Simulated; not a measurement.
## A computed series for CdTe: response to strain

Base system: CdTe in the zinc blende structure (space group F-43m, No. 216; a = 6.558 Å).

Strains are applied to the cell and any free atomic positions relax.

Calculations: r2SCAN/PAW, no spin-orbit coupling.

Candidates:
(a) isotropic strain +1.00 %
(b) isotropic strain +3.00 %
(c) isotropic strain +0.50 %
(d) isotropic strain +2.00 %

Notes on the quantities. energy relative to the base: free energy F.

Order them by energy relative to the base, highest first.

(b) isotropic strain +3.00 % (+32 meV/atom), (d) isotropic strain +2.00 % (+15 meV/atom), (a) isotropic strain +1.00 % (+3.9 meV/atom), (c) isotropic strain +0.50 % (+1.0 meV/atom)

Stability against distortions was not tested.
